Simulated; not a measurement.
# A computed series for ZnGeP2: response to strain

Start from ZnGeP2 in the chalcopyrite structure (space group I-42d, No. 122; a = 5.424 Å, c = 10.710 Å).

Strains are applied to the cell and any free atomic positions relax.

The values are results of PBEsol, PAW, 420 eV (spin-orbit coupling left out), not measurements.

Notes on the quantities. pressure: mean of the normal stresses, compression positive.

```tsv
variant	pressure	smallest direct gap	band gap	width of the top valence band
base	0.00 GPa	1.24 eV	1.07 eV	1.50 eV
isotropic strain −3.00 %	9.36 GPa	1.02 eV	0.91 eV	1.74 eV
isotropic strain −2.25 %	6.64 GPa	1.08 eV	0.96 eV	1.67 eV
isotropic strain −1.50 %	4.18 GPa	1.14 eV	1.00 eV	1.61 eV
isotropic strain −0.75 %	1.98 GPa	1.19 eV	1.03 eV	1.55 eV
```

No phonon test of stability was made.
